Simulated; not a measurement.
## Response to strain in BeS

Consider BeS in the zinc blende structure (space group F-43m, No. 216).

```
BeS
1.0
    0.00000     2.43799     2.43799
    2.43799     0.00000     2.43799
    2.43799     2.43799     0.00000
S Be
1 1
Direct
  0.75000   0.75000   0.75000
  0.00000   0.00000   0.00000
```

Cartesian axes are those of the cell as printed.

Strains are applied to the cell and any free atomic positions relax; under biaxial strain the out-of-plane vector relaxes too; under stress the whole cell relaxes.

Level of theory: plane-wave PAW DFT at the PBE level (unnamed code 420 eV), without spin-orbit coupling.

Notes on the quantities. pressure: mean of the normal stresses, compression positive.

| case | band gap | space group | smallest direct gap | pressure |
|---|---|---|---|---|
| base | 3.15 eV | F-43m (No. 216) | 5.61 eV | 0.01 GPa |
| biaxial strain +1.03 %, plane normal [001], relaxed out of plane | 3.02 eV | I-4m2 (No. 119) | 5.54 eV | -1.13 GPa |
| biaxial strain +0.65 %, plane normal [111], relaxed out of plane | 3.13 eV | R3m (No. 160) | 5.53 eV | -0.95 GPa |
| biaxial strain +4.83 %, plane normal [111], relaxed out of plane | 3.04 eV | R3m (No. 160) | 4.63 eV | -5.97 GPa |
| isotropic strain −2.31 % | 2.98 eV | F-43m (No. 216) | 5.62 eV | 7.45 GPa |
| isotropic strain +1.41 % | 3.23 eV | F-43m (No. 216) | 5.41 eV | -3.60 GPa |
| isotropic strain +2.97 % | … | F-43m (No. 216) | 5.04 eV | -6.90 GPa |
| uniaxial strain ε_yy = −5.32 % | … | I-4m2 (No. 119) | 5.42 eV | 5.59 GPa |
| tensor shear ε_xz = +0.36 % | 3.12 eV | Imm2 (No. 44) | … | 0.01 GPa |
| uniaxial stress, 0.5 GPa compression along z | 3.10 eV | I-4m2 (No. 119) | 5.62 eV | – |

Problem. Complete the table.

Solution. 
- isotropic strain +2.97 %, band gap: 3.32 eV
- uniaxial strain ε_yy = −5.32 %, band gap: 2.56 eV
- tensor shear ε_xz = +0.36 %, smallest direct gap: 5.56 eV

Beyond what the load breaks, stability against distortions was not tested.
